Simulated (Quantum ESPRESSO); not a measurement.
Input and output of a self-consistent single point for Cu2WSe4 (I-42m, 7 atoms in the cell) (Quantum ESPRESSO).

Method: PBEsol, PseudoDojo standard norm-conserving (PBESOL) pseudopotentials (plane waves; Quantum ESPRESSO).

The change in words: lattice scaled by 0.98. Reference geometry:
```
Cu2WSe4
1.0
   -2.78005     2.78005     5.60677
    2.78005    -2.78005     5.60677
    2.78005     2.78005    -5.60677
Cu W Se
2 1 4
Cartesian
  2.78005   0.00000   0.00000
  0.00000   2.78005   0.00000
  0.00000   0.00000   0.00000
 -1.43323   1.43323   7.00958
  1.43323   1.43323   4.20395
  1.43323  -1.43323   7.00958
  1.34683   1.34683  -1.40281
```

Reference input (self-consistent single point, DFT, PBEsol, plane waves, PseudoDojo standard norm-conserving (PBESOL) pseudopotentials): ecutwfc = 95 Ry; occupations = smearing; smearing = fermi-dirac; degauss = 0.000734986 Ry; potentials = {Cu: Cu.upf, W: W.upf, Se: Se.upf}; K_POINTS = automatic 3 3 3 0 0 0; conv_thr = 1e-11 Ry; mixing_beta = 0.7. This run's input differs from it in these lines:

```diff
@@ -36,5 +36,5 @@
 CELL_PARAMETERS bohr
-  -5.25354256     5.25354256    10.59525029
-   5.25354256    -5.25354256    10.59525029
-   5.25354256     5.25354256   -10.59525029
+  -5.14847190     5.14847190    10.38334586
+   5.14847190    -5.14847190    10.38334586
+   5.14847190     5.14847190   -10.38334586
```

Output, abridged:

```
     Self-consistent Calculation

     iteration #  1     ecut=    95.00 Ry     beta= 0.70

     total energy              =   -1876.73817237 Ry
     estimated scf accuracy    <       2.39745708 Ry

     iteration #  2     ecut=    95.00 Ry     beta= 0.70

     total energy              =   -1877.75445268 Ry
     estimated scf accuracy    <       8.88505341 Ry

     iteration #  3     ecut=    95.00 Ry     beta= 0.70

     total energy              =   -1878.47622626 Ry
     estimated scf accuracy    <       0.93340966 Ry

   [... 10 blocks of this kind left out ...]

     iteration # 14     ecut=    95.00 Ry     beta= 0.70

     total energy              =   -1878.50490790 Ry
     estimated scf accuracy    <          4.1E-11 Ry

     iteration # 15     ecut=    95.00 Ry     beta= 0.70
     End of self-consistent calculation

   [... 6 lines left out ...]

   [... 6 lines left out ...]

     the Fermi energy is     9.3977 ev

!    total energy              =   -1878.50490790 Ry
     estimated scf accuracy    <          8.4E-14 Ry
     smearing contrib. (-TS)   =       0.00000000 Ry
     internal energy E=F+TS    =   -1878.50490790 Ry

     convergence has been achieved in  15 iterations

     Forces acting on atoms (cartesian axes, Ry/au):

     atom    1 type  1   force =     0.00000000    0.00000000   -0.00000000
     atom    2 type  1   force =    -0.00000000    0.00000000   -0.00000000
     atom    3 type  2   force =     0.00000000    0.00000000    0.00000000
     atom    4 type  3   force =     0.02091199   -0.02091199    0.03313771
     atom    5 type  3   force =    -0.02091199   -0.02091199   -0.03313771
   [... lines left out ...]

     Total force =     0.088831     Total SCF correction =     0.000001

          total   stress  (Ry/bohr**3)                   (kbar)     P=       41.27
   0.00027785   0.00000000   0.00000000           40.87        0.00        0.00
   0.00000000   0.00027785   0.00000000            0.00       40.87        0.00
   0.00000000  -0.00000000   0.00028597            0.00       -0.00       42.07

   JOB DONE.
```

The run converged in 15 iterations. Against the reference run the free energy rises by 11.7 meV/atom, the pressure goes from -1.27 to 4.13 GPa, the largest force goes from 0.043 to 1.142 eV/Å and the gap on the mesh goes from 1.595 to 1.674 eV.

The starting cell comes from a database of computed structures (which also holds hypothetical and non-ambient phases and stackings), without a prior relaxation at this level. For this run, on top of that: lattice scaled by 0.98. Spin-orbit coupling is off. With a pressure of about 4 GPa the cell is away from its equilibrium volume at this level. Forces in this geometry exceed 1 eV/Å.

Cost on one core of a shared machine: roughly 5 min.
